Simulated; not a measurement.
A structure of (Si,Ge,Sn,Pb) alloy cell PbSnGeSi (diamond start) off equilibrium:

```xyz
16
Lattice="0.1887 7.2763 6.2482 5.8640 0.5901 5.8577 5.7403 6.7503 0.7281" Properties=species:S:1:pos:R:3 pbc="T T T"
Pb     3.6833     4.4821     4.0654
Ge     7.2779     8.4120     4.3908
Pb     6.8535     6.0907     7.7680
Sn     9.5142     9.2928     8.4299
Ge     5.2085     9.0073     7.9637
Pb     6.3276    12.6820     8.2706
Si     7.4336    10.4665    11.9617
Ge    11.3558    12.4134    11.2028
Si     2.7727     2.6417     1.7878
Si     5.2322     7.1575     4.0137
Si     5.2423     4.2739     6.3565
Sn     9.2175     7.1508     5.9177
Pb     3.7353     7.0458     6.4035
Ge     6.8974    10.0226     6.3928
Sn     6.5810     8.5176    10.3655
Sn     8.8043    11.8935    10.2150
```

These are PBE (plane waves to 420 eV, PAW) values and carry that method's errors. Scalar-relativistic, without spin–orbit coupling. Its k-point mesh 4×4×4, Fermi–Dirac width 0.01 eV.

What forces act on the atoms (eV/Å, in the order given), and what is the pressure?


```csv
atom,Fx,Fy,Fz
Pb1,-0.104,0.105,-0.033
Ge2,-0.042,-0.082,0.046
Pb3,0.139,-0.033,0.100
Sn4,-0.438,0.147,-0.094
Ge5,0.305,-0.030,0.147
Pb6,0.382,-0.037,-0.008
Si7,0.086,0.418,0.518
Ge8,-0.079,0.235,-0.319
Si9,-0.449,0.115,-0.001
Si10,-0.020,0.021,0.030
Si11,0.047,-0.135,0.003
Sn12,0.025,0.185,0.291
Pb13,-0.139,-0.232,0.015
Ge14,0.389,-0.105,0.075
Sn15,-0.107,-0.451,-0.372
Sn16,0.005,-0.121,-0.398
```

Pressure: 0.11 GPa.
